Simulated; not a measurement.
Base system: Hf in the hcp (Mg type) structure (space group P6_3/mmc, No. 194; relaxed with 0.1 eV smearing).

```xyz
2
Lattice="3.2040 0.0000 0.0000 -1.6020 2.7747 0.0000 0.0000 0.0000 5.0726" Properties=species:S:1:pos:R:3 pbc="T T T"
Hf     1.6020     0.9249     3.8044
Hf     0.0000     1.8498     1.2681
```

Cartesian axes are those of the cell as printed.

The values are results of DFT with PBE, PAW potentials and a 420 eV plane-wave cutoff, without spin-orbit coupling, not measurements.

Before the change:

* **Pressure**: 0.0 GPa

Modification: a pure shear with ε_xz = ε_zx = 0.0143, atoms relaxed at fixed cell.

Question: Estimate the effect on the energy relative to the base and pressure.

Answer: The energy increases by 2.9 meV/atom; the pressure (mean of the normal stresses, compression positive) stays 0.0 GPa.

The cells carry an imposed strain or load. Stability against distortions was not tested. The final runs are not spin-polarised.
